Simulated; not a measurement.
L1₂ (Cu3Au-type) Cu₃Au was calculated with r²SCAN (PAW).

Settings: plane-wave cutoff 500 eV, 14×14×14 k mesh, Fermi–Dirac smearing 0.1 eV, no spin polarisation, scalar-relativistic PAW data made under PBE.

Computed at the level's own relaxed cell.

### Question
Predict the volume per atom and lattice constant a.

### Answer

volume per atom: 13.02 Å³/atom
lattice constant a: 3.735 Å

Measured, for comparison: equilibrium volume per atom 13.18 Å³/atom, lattice constant a 3.75 Å (temperature not stated, not corrected to a static lattice; as tabulated in Nepal et al. (2019), arXiv:1905.09348). Computed (rounded) less measured: equilibrium volume per atom -1.2 %, lattice constant a -0.4 %. A static lattice is as a rule a little smaller and stiffer than an uncorrected measurement, which narrows the difference in the equilibrium volume per atom, lattice constant a and would widen misses of the other sign.

Spin–orbit coupling is not included; it can shift volumes and moduli of such heavy elements.

Computed values are for the static lattice.

Cost on a shared machine: roughly 110 core-seconds.
